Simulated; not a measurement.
Start of a relaxation of (MgS)1/(ZnSe)19 zinc blende (001) superlattice on MgS (MgS held in this type, which need not be the stable form):

```yaml
crystal:
  lattice:
    - [4.02922, 0.00000, 0.00000]
    - [0.00000, 4.02922, 0.00000]
    - [0.00000, 0.00000, 57.62714]
  atoms:
    - { symbol: Mg, position: [0.00000, 0.00000, 0.00000] }
    - { symbol: S, position: [0.50000, 0.00000, 0.02472] }
    - { symbol: Zn, position: [0.50000, 0.50000, 0.04959] }
    - { symbol: Se, position: [0.00000, 0.50000, 0.07460] }
    - { symbol: Zn, position: [0.00000, 0.00000, 0.09962] }
    - { symbol: Se, position: [0.50000, 0.00000, 0.12463] }
    - { symbol: Zn, position: [0.50000, 0.50000, 0.14965] }
    - { symbol: Se, position: [0.00000, 0.50000, 0.17466] }
    - { symbol: Zn, position: [0.00000, 0.00000, 0.19968] }
    - { symbol: Se, position: [0.50000, 0.00000, 0.22469] }
    - { symbol: Zn, position: [0.50000, 0.50000, 0.24971] }
    - { symbol: Se, position: [0.00000, 0.50000, 0.27472] }
    - { symbol: Zn, position: [0.00000, 0.00000, 0.29973] }
    - { symbol: Se, position: [0.50000, 0.00000, 0.32475] }
    - { symbol: Zn, position: [0.50000, 0.50000, 0.34976] }
    - { symbol: Se, position: [0.00000, 0.50000, 0.37478] }
    - { symbol: Zn, position: [0.00000, 0.00000, 0.39979] }
    - { symbol: Se, position: [0.50000, 0.00000, 0.42481] }
    - { symbol: Zn, position: [0.50000, 0.50000, 0.44982] }
    - { symbol: Se, position: [0.00000, 0.50000, 0.47484] }
    - { symbol: Zn, position: [0.00000, 0.00000, 0.49985] }
    - { symbol: Se, position: [0.50000, 0.00000, 0.52487] }
    - { symbol: Zn, position: [0.50000, 0.50000, 0.54988] }
    - { symbol: Se, position: [0.00000, 0.50000, 0.57490] }
    - { symbol: Zn, position: [0.00000, 0.00000, 0.59991] }
    - { symbol: Se, position: [0.50000, 0.00000, 0.62493] }
    - { symbol: Zn, position: [0.50000, 0.50000, 0.64994] }
    - { symbol: Se, position: [0.00000, 0.50000, 0.67496] }
    - { symbol: Zn, position: [0.00000, 0.00000, 0.69997] }
    - { symbol: Se, position: [0.50000, 0.00000, 0.72499] }
    - { symbol: Zn, position: [0.50000, 0.50000, 0.75000] }
    - { symbol: Se, position: [0.00000, 0.50000, 0.77501] }
    - { symbol: Zn, position: [0.00000, 0.00000, 0.80003] }
    - { symbol: Se, position: [0.50000, 0.00000, 0.82504] }
    - { symbol: Zn, position: [0.50000, 0.50000, 0.85006] }
    - { symbol: Se, position: [0.00000, 0.50000, 0.87507] }
    - { symbol: Zn, position: [0.00000, 0.00000, 0.90009] }
    - { symbol: Se, position: [0.50000, 0.00000, 0.92510] }
    - { symbol: Zn, position: [0.50000, 0.50000, 0.95012] }
    - { symbol: Se, position: [0.00000, 0.50000, 0.97513] }
```

Level of theory: PBE (plane waves to 420 eV, PAW). Scalar-relativistic, without spin–orbit coupling. Its k-point mesh 6×6×1, Fermi–Dirac width 0.01 eV.

Held fixed: cell quantities a, b, angles; free forces relaxed under 0.02 eV/Å.

Problem. What does it relax into, and how much energy is released?

Solution. The energy falls by 0.101 eV, and the end has space group Pmm2, which the start had and the run cannot lower.

```yaml
crystal:
  lattice:
    - [4.02922, 0.00000, 0.00000]
    - [0.00000, 4.02922, 0.00000]
    - [0.00000, 0.00000, 57.67593]
  atoms:
    - { symbol: Mg, position: [0.00000, 0.00000, 0.00241] }
    - { symbol: S, position: [0.50000, 0.00000, 0.02713] }
    - { symbol: Zn, position: [0.50000, 0.50000, 0.04960] }
    - { symbol: Se, position: [0.00000, 0.50000, 0.07458] }
    - { symbol: Zn, position: [0.00000, 0.00000, 0.09954] }
    - { symbol: Se, position: [0.50000, 0.00000, 0.12454] }
    - { symbol: Zn, position: [0.50000, 0.50000, 0.14957] }
    - { symbol: Se, position: [0.00000, 0.50000, 0.17457] }
    - { symbol: Zn, position: [0.00000, 0.00000, 0.19959] }
    - { symbol: Se, position: [0.50000, 0.00000, 0.22459] }
    - { symbol: Zn, position: [0.50000, 0.50000, 0.24962] }
    - { symbol: Se, position: [0.00000, 0.50000, 0.27462] }
    - { symbol: Zn, position: [0.00000, 0.00000, 0.29964] }
    - { symbol: Se, position: [0.50000, 0.00000, 0.32464] }
    - { symbol: Zn, position: [0.50000, 0.50000, 0.34967] }
    - { symbol: Se, position: [0.00000, 0.50000, 0.37467] }
    - { symbol: Zn, position: [0.00000, 0.00000, 0.39969] }
    - { symbol: Se, position: [0.50000, 0.00000, 0.42469] }
    - { symbol: Zn, position: [0.50000, 0.50000, 0.44972] }
    - { symbol: Se, position: [0.00000, 0.50000, 0.47472] }
    - { symbol: Zn, position: [0.00000, 0.00000, 0.49974] }
    - { symbol: Se, position: [0.50000, 0.00000, 0.52474] }
    - { symbol: Zn, position: [0.50000, 0.50000, 0.54976] }
    - { symbol: Se, position: [0.00000, 0.50000, 0.57476] }
    - { symbol: Zn, position: [0.00000, 0.00000, 0.59979] }
    - { symbol: Se, position: [0.50000, 0.00000, 0.62478] }
    - { symbol: Zn, position: [0.50000, 0.50000, 0.64981] }
    - { symbol: Se, position: [0.00000, 0.50000, 0.67480] }
    - { symbol: Zn, position: [0.00000, 0.00000, 0.69983] }
    - { symbol: Se, position: [0.50000, 0.00000, 0.72482] }
    - { symbol: Zn, position: [0.50000, 0.50000, 0.74985] }
    - { symbol: Se, position: [0.00000, 0.50000, 0.77484] }
    - { symbol: Zn, position: [0.00000, 0.00000, 0.79987] }
    - { symbol: Se, position: [0.50000, 0.00000, 0.82486] }
    - { symbol: Zn, position: [0.50000, 0.50000, 0.84988] }
    - { symbol: Se, position: [0.00000, 0.50000, 0.87488] }
    - { symbol: Zn, position: [0.00000, 0.00000, 0.89990] }
    - { symbol: Se, position: [0.50000, 0.00000, 0.92488] }
    - { symbol: Zn, position: [0.50000, 0.50000, 0.94991] }
    - { symbol: Se, position: [0.00000, 0.50000, 0.97489] }
```
